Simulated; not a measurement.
Input and output of a self-consistent single point for ZnAu (P1, 2 atoms in the cell) (unnamed code).

Method of the run: LDA (PW92), default PAW files made with PBE (plane waves; the unnamed code).

```
ZnAu
1.0
    3.15005     0.00000     0.00000
    0.00000     3.15005     0.00000
    0.00000     0.00000     3.15005
Zn Au
1 1
Direct
  0.50096   0.48918   0.50708
  0.99904   0.01082   0.99292
```

Reference input (self-consistent single point, DFT, LDA (PW92), plane waves, default PAW files made with PBE): kpoints.mp_grid.grid = 7 7 7; hamiltonian.xc = lda; hamiltonian.pseudopotentials = {kind: paw} (the program's default PAW files); scf.occupations.method = cold; scf.occupations.width = 0.0037 Ry. This run's input differs from it in these lines:

Unnamed-code input:
```diff
@@ -9,3 +9,3 @@
 kpoints:
-  mp_grid: { grid: [7, 7, 7] }
+  mp_grid: { grid: [7, 7, 7], shift: [0.5, 0.5, 0.5] }
 hamiltonian:
```

Log, with long lists cut:

```
SCF iter   1: F=—  HF=-16111.595882 eV  |F-HF|=—  |Δ(HF+E_count)|=         —  Δρ=6.95e-3  dr2=5.81e-3  ethr=1.77e-3  ⟨swp⟩=5.3  Hψ=14586  notcnv=0
all-band conjugate gradients solve this SCF's bands
preconditioner: auto → none
SCF iter   2: F=—  HF=-16111.595597 eV  |F-HF|=—  |Δ(HF+E_count)|=   2.85e-4  S|Δr|=    0.00e0  Δρ=2.95e-3  dr2=1.21e-3  ethr=1.87e-5  ⟨swp⟩=2.0  Hψ=7104  notcnv=0  defer=35
SCF iter   3: F=—  HF=-16111.595472 eV  |F-HF|=—  |Δ(HF+E_count)|=   1.24e-4  S|Δr|=    0.00e0  Δρ=2.16e-3  dr2=8.37e-4  ethr=3.91e-6  ⟨swp⟩=2.0  Hψ=5466  notcnv=0  defer=35
SCF iter   4: F=—  HF=-16111.595259 eV  |F-HF|=—  |Δ(HF+E_count)|=   2.13e-4  S|Δr|=    0.00e0  Δρ=6.82e-4  dr2=7.95e-5  ethr=2.70e-6  ⟨swp⟩=2.0  Hψ=5268  notcnv=0  defer=35
SCF iter   5: F=—  HF=-16111.595235 eV  |F-HF|=—  |Δ(HF+E_count)|=   2.43e-5  S|Δr|=    0.00e0  Δρ=6.04e-5  dr2=5.25e-7  ethr=2.56e-7  ⟨swp⟩=2.0  Hψ=4150  notcnv=0  defer=35
SCF iter   6: F=-16111.595236 eV  HF=-16111.595236 eV  |F-HF|=3.67e-8  |Δ(HF+E_count)|=   7.50e-7  S|Δr|=    0.00e0  Δρ=1.90e-5  dr2=7.96e-8  ethr=3.23e-10  ⟨swp⟩=6.6  Hψ=15899  notcnv=0
SCF 1 converged in 6 iterations: F = -16111.595236 eV  dr2 = 7.96e-8
Stability not checked (fill_not_monotonic)
Free energy (F): -16111.595236 eV
Internal energy: -16111.594275 eV  (E = F + TS)
E sigma→0 (E₀):  -16111.594916 eV
Entropy (-TS):   -0.000961 eV (-0.480 meV/atom)
Fermi energy:    16.562998 eV
--- Forces (eV/Å), atoms counted from 1 ---
  atom   1  Zn    -0.01745178     0.19199289    -0.12785362
  atom   2  Au     0.01743981    -0.19186237     0.12776540
--- Stress (GPa, compression-positive) ---
       -6.335355      -0.039033       0.025913
       -0.039033      -6.479035      -0.286675
        0.025913      -0.286675      -6.397768
  P = ⅓ Tr σ = -6.4041 GPa (-64.041 kbar)
  The stress holds the Pulay correction. Without it, at fixed plane waves, as pw.x and ABINIT print it: P = -6.4608 GPa
```

The run converged in 6 iterations. Against the reference run the free energy rises by 13.2 meV/atom, the pressure goes from -7.18 to -6.40 GPa and the largest force moves little (0.227 to 0.231 eV/Å). Both meshes sample the same crystal, so these changes are k-point sampling error, not physics: at this small smearing, a 7 × 7 × 7 mesh does not converge this metal's energy and pressure to better than such differences.

The starting cell comes from a database of computed structures (which also holds hypothetical and non-ambient phases and stackings), without a prior relaxation at this level. Its atoms were displaced at random from the sites of space group no. 221. The unnamed code's pressure includes its estimate of the finite-basis (Pulay) stress.
